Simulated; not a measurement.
H on the 1x1 (100) surface of rock-salt TiC (cut with top plane C + Ti), one in a 1x1 cell, energies for each (9.4 Å²). Energies are against ½ H2(g), without zero-point or thermal terms; each row is named by its start.

The numbers are results of PBE (plane waves to 420 eV, PAW), not measurements.

Slab: 9 atoms, 6.6 Å thick at the start under the adsorbate (thin: gaps and levels are the slab's own); k 10x10x1, smearing 0.1 eV, dipole-corrected; 4 atoms held, the rest relaxed; each run with such symmetry as its start has; no spin, no spin-orbit, no U, no dispersion correction.

A negative adsorption energy means that the adsorbate is more stable on the surface than in its reference. Heights count from the host atoms within 0.3 Å of the top one.

```tsv
starting site	E_ads (eV)	height (Å)	nearest host atom (Å)	bonded to	Δ work function (eV)	lateral drift (Å)
top C	-0.14	1.27	C 1.13	C	-2.38	0.0
top Ti	1.78	1.78	Ti 1.80	Ti	2.68	0.0
hollow C-C-Ti-Ti	0.74	1.08	C 1.83	2 Ti	-0.25	0.0
bridge C-Ti (span 2.2 Å)	-0.14	1.23	C 1.13	C + Ti	-2.25	0.8
```
